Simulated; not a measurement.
W with two functionals, uniaxial strain ε_zz = +0.94 %

The parent structure is W in the bcc (W type) structure (space group Im-3m, No. 229; a = 3.1838 Å; relaxed with 0.1 eV smearing). Axes: x, y, z lie along the cube axes.

(Cell as relaxed with PBE.)

Levels (PAW): PBE (420 eV, no SOC); r2SCAN (500 eV, without spin-orbit coupling).

Each level relaxes its own structure.

| base | PBE | r2SCAN |
|---|---|---|
| volume per atom | 16.14 Å³ | 15.91 Å³ |
| lattice parameter a | 3.184 Å | 3.169 Å |
| band gap | zero | zero |

Now apply this change: uniaxial strain ε_zz = +0.94 %, all other strain components held at zero, atoms relaxed at fixed cell.

```json
[
 {"quantity": "stress (xx, yy, zz, yz, xz, xy; compression positive)", "PBE": "(-1.8, -1.8, -4.6, 0.0, 0.0, 0.0) GPa", "r2SCAN": "(-1.9, -1.9, -5.0, 0.0, 0.0, 0.0) GPa"},
 {"quantity": "shortest interatomic distance", "PBE": "2.766 Å", "r2SCAN": "2.753 Å"},
 {"quantity": "energy relative to the base (free energy F)", "PBE": "+2.2 meV/atom", "r2SCAN": "+2.4 meV/atom"},
 {"quantity": "band gap", "PBE": "zero", "r2SCAN": "zero"}
]
```

PBE's shortest interatomic distance lies 0.013 Å above r2SCAN's (0.5 %); the two agree on the band gap. Neither level is exact; r2SCAN is the comparison here, not a measurement.

No phonon test of stability was made. All final runs are without spin polarisation.
